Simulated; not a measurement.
Consider the energy change from cell B to cell A (H taken out, in a slab cell with eight atoms a plane). Reaction: cell B + H (atom) → cell A + H2 (gas). Negative: the products are lower in energy.

Cell A: a slab of C (diamond, Fd-3m) cut along (100), 63 atoms, rectangular cell of 5.05 × 10.10 Å (51.0 Å²), symmetry Pm within 0.02 Å, 6.4 Å thick under 16 Å of vacuum, in-plane vectors held at the crystal's; planes from bottom to top: H8 | C8 × 6 | H7, its two faces unlike (dipole correction applied); added, foreign or displaced atoms, above the top plane and below the bottom plane: 15 times H bound to 1 C at 1.10 Å; spin state with PBE: net moment 1.0 μB a cell, k-point mesh 5×2×1.
```
C16H5
1.0
    5.05098     0.00000     0.00000
    0.00000    10.10195     0.00000
    0.00000     0.00000    22.30363
C H
48 15
Cartesian
  0.00002   0.43694   8.97625
 -0.00017   2.08673   8.97637
  0.00004   5.48695   8.97626
  0.00002   7.13661   8.97588
  2.52547   0.43694   8.97625
  2.52565   2.08673   8.97637
  2.52545   5.48695   8.97626
  2.52547   7.13661   8.97588
  1.26274   0.07869   9.79222
  1.26274   2.44525   9.79186
  1.26274   5.12941   9.79230
  1.26274   7.49465   9.79164
  3.78823   0.07775   9.79177
  3.78823   2.44550   9.79228
  3.78823   5.12938   9.79216
  3.78823   7.49437   9.79161
  1.26274   1.26214  10.74334
  1.26274   3.78766  10.66900
  1.26274   6.31204  10.74411
  1.26274   8.83719  10.66771
  3.78823   1.25934  10.74399
  3.78823   3.78803  10.66920
  3.78823   6.31191  10.74408
  3.78823   8.83664  10.66737
 -0.00079   1.26649  11.55989
 -0.00009   3.78842  11.64035
  0.00003   6.31222  11.56205
 -0.00044   8.83503  11.63786
  2.52628   1.26649  11.55989
  2.52558   3.78842  11.64035
  2.52546   6.31222  11.56205
  2.52593   8.83503  11.63786
  0.00107   0.06759  12.51940
 -0.00170   2.44635  12.51554
  0.00011   5.13105  12.51528
  0.00008   7.49429  12.51342
  2.52442   0.06759  12.51940
  2.52719   2.44635  12.51554
  2.52538   5.13105  12.51528
  2.52541   7.49429  12.51342
  1.26274   0.46084  13.25323
  1.26274   2.07669  13.33065
  1.26274   5.48994  13.33154
  1.26274   7.14079  13.33030
  3.78823   0.43902  13.33802
  3.78823   2.08626  13.33177
  3.78823   5.48924  13.33097
  3.78823   7.13816  13.33006
  1.26274   2.48018  14.35357
  1.26274   5.06904  14.34754
  1.26274   7.57067  14.34201
  3.78823   0.02313  14.35232
  3.78823   2.50617  14.34768
  3.78823   5.06856  14.34703
  3.78823   7.56179  14.34444
  0.00041   0.01598   7.96006
 -0.00077   2.50826   7.96042
  0.00004   5.06595   7.95997
 -0.00003   7.55719   7.95942
  2.52508   0.01598   7.96006
  2.52626   2.50826   7.96042
  2.52545   5.06595   7.95997
  2.52552   7.55719   7.95942
```

Cell B: a slab of C (diamond, Fd-3m) cut along (100), 64 atoms, rectangular cell of 5.05 × 10.10 Å (51.0 Å²), symmetry Pmma within 0.02 Å, 6.4 Å thick under 16 Å of vacuum, in-plane vectors held at the crystal's; planes from bottom to top: H8 | C8 × 6 | H8; added, foreign or displaced atoms, above the top plane and below the bottom plane: 16 times H bound to 1 C at 1.10 Å; spin state with PBE: run without spin, k-point mesh 5×2×1.
```yaml
crystal:
  lattice:
    - [5.05098, 0.00000, 0.00000]
    - [0.00000, 10.10195, 0.00000]
    - [0.00000, 0.00000, 22.30363]
  atoms:
    - { symbol: C, position: [0.00000, 0.04337, 0.40238] }
    - { symbol: C, position: [0.00000, 0.20663, 0.40238] }
    - { symbol: C, position: [0.00000, 0.54337, 0.40238] }
    - { symbol: C, position: [0.00000, 0.70663, 0.40238] }
    - { symbol: C, position: [0.50000, 0.04337, 0.40238] }
    - { symbol: C, position: [0.50000, 0.20663, 0.40238] }
    - { symbol: C, position: [0.50000, 0.54337, 0.40238] }
    - { symbol: C, position: [0.50000, 0.70663, 0.40238] }
    - { symbol: C, position: [0.25000, 0.00795, 0.43897] }
    - { symbol: C, position: [0.25000, 0.24205, 0.43897] }
    - { symbol: C, position: [0.25000, 0.50795, 0.43897] }
    - { symbol: C, position: [0.25000, 0.74205, 0.43897] }
    - { symbol: C, position: [0.75000, 0.00795, 0.43897] }
    - { symbol: C, position: [0.75000, 0.24205, 0.43897] }
    - { symbol: C, position: [0.75000, 0.50795, 0.43897] }
    - { symbol: C, position: [0.75000, 0.74205, 0.43897] }
    - { symbol: C, position: [0.25000, 0.12500, 0.48166] }
    - { symbol: C, position: [0.25000, 0.37500, 0.47823] }
    - { symbol: C, position: [0.25000, 0.62500, 0.48166] }
    - { symbol: C, position: [0.25000, 0.87500, 0.47823] }
    - { symbol: C, position: [0.75000, 0.12500, 0.48166] }
    - { symbol: C, position: [0.75000, 0.37500, 0.47823] }
    - { symbol: C, position: [0.75000, 0.62500, 0.48166] }
    - { symbol: C, position: [0.75000, 0.87500, 0.47823] }
    - { symbol: C, position: [0.00000, 0.12500, 0.51834] }
    - { symbol: C, position: [0.00000, 0.37500, 0.52177] }
    - { symbol: C, position: [0.00000, 0.62500, 0.51834] }
    - { symbol: C, position: [0.00000, 0.87500, 0.52177] }
    - { symbol: C, position: [0.50000, 0.12500, 0.51834] }
    - { symbol: C, position: [0.50000, 0.37500, 0.52177] }
    - { symbol: C, position: [0.50000, 0.62500, 0.51834] }
    - { symbol: C, position: [0.50000, 0.87500, 0.52177] }
    - { symbol: C, position: [0.00000, 0.00795, 0.56103] }
    - { symbol: C, position: [0.00000, 0.24205, 0.56103] }
    - { symbol: C, position: [0.00000, 0.50795, 0.56103] }
    - { symbol: C, position: [0.00000, 0.74205, 0.56103] }
    - { symbol: C, position: [0.50000, 0.00795, 0.56103] }
    - { symbol: C, position: [0.50000, 0.24205, 0.56103] }
    - { symbol: C, position: [0.50000, 0.50795, 0.56103] }
    - { symbol: C, position: [0.50000, 0.74205, 0.56103] }
    - { symbol: C, position: [0.25000, 0.04337, 0.59762] }
    - { symbol: C, position: [0.25000, 0.20663, 0.59762] }
    - { symbol: C, position: [0.25000, 0.54337, 0.59762] }
    - { symbol: C, position: [0.25000, 0.70663, 0.59762] }
    - { symbol: C, position: [0.75000, 0.04337, 0.59762] }
    - { symbol: C, position: [0.75000, 0.20663, 0.59762] }
    - { symbol: C, position: [0.75000, 0.54337, 0.59762] }
    - { symbol: C, position: [0.75000, 0.70663, 0.59762] }
    - { symbol: H, position: [0.25000, 0.00159, 0.64318] }
    - { symbol: H, position: [0.25000, 0.24841, 0.64318] }
    - { symbol: H, position: [0.25000, 0.50159, 0.64318] }
    - { symbol: H, position: [0.25000, 0.74841, 0.64318] }
    - { symbol: H, position: [0.75000, 0.00159, 0.64318] }
    - { symbol: H, position: [0.75000, 0.24841, 0.64318] }
    - { symbol: H, position: [0.75000, 0.50159, 0.64318] }
    - { symbol: H, position: [0.75000, 0.74841, 0.64318] }
    - { symbol: H, position: [0.00000, 0.00159, 0.35682] }
    - { symbol: H, position: [0.00000, 0.24841, 0.35682] }
    - { symbol: H, position: [0.00000, 0.50159, 0.35682] }
    - { symbol: H, position: [0.00000, 0.74841, 0.35682] }
    - { symbol: H, position: [0.50000, 0.00159, 0.35682] }
    - { symbol: H, position: [0.50000, 0.24841, 0.35682] }
    - { symbol: H, position: [0.50000, 0.50159, 0.35682] }
    - { symbol: H, position: [0.50000, 0.74841, 0.35682] }
```

Reference: an isolated H2 molecule (singlet) in a box of 11 × 11 × 13 Å.

Reference: an isolated H atom (doublet) in a box of 11 × 11 × 12 Å.

Plane-wave PAW calculations with the program, its default PAW set, cutoff 420 eV. The structures are at rest with PBE, within the held lattices; other levels are single points on them. HSE06 runs on coarser k-point meshes, mended by the PBE difference between the two meshes. Neutral cells; Fermi-Dirac smearing of at most 0.05 eV in the solids, energies taken to zero width. The lattices are those relaxed with PBE, so at other levels the solids can be strained, which adds to the spread. Larger cells are relaxed from a start prepared with the learned potential CHGNet, on a coarser mesh till forces fall under 0.03 eV/Å, which some starts already meet. A dispersion term (D3(BJ), or D4 for r2SCAN) was computed beside these levels and is taken off wherever the name lacks it. Static lattices, no vibrational contributions. The structures are the rest points that the relaxations reached, not proven lowest. Spin states are those reached from the starting moments, not proven ground states. Values are for these cell sizes. Cell A has symmetry Pm within 0.02 Å and got no random move, so less symmetric positions, which may lie lower, weren't tried. Cell B has symmetry Pmma within 0.02 Å and got no random move, so less symmetric positions, which may lie lower, weren't tried.

Levels: PBE, PBE+D3(BJ), LDA, PBEsol, RPBE, HSE06.

Problem. At which levels does the right-hand side lie lower?

Solution. too close to call: PBE (0.02); uphill: PBE+D3(BJ) (0.08), LDA (0.17), PBEsol (0.11), HSE06 (0.07); downhill: RPBE (-0.12) (values in eV; within 0.05 eV of zero counts as too close to call). The levels shown span 0.29 eV, from RPBE (-0.12) to LDA (0.17). They disagree on the sign.
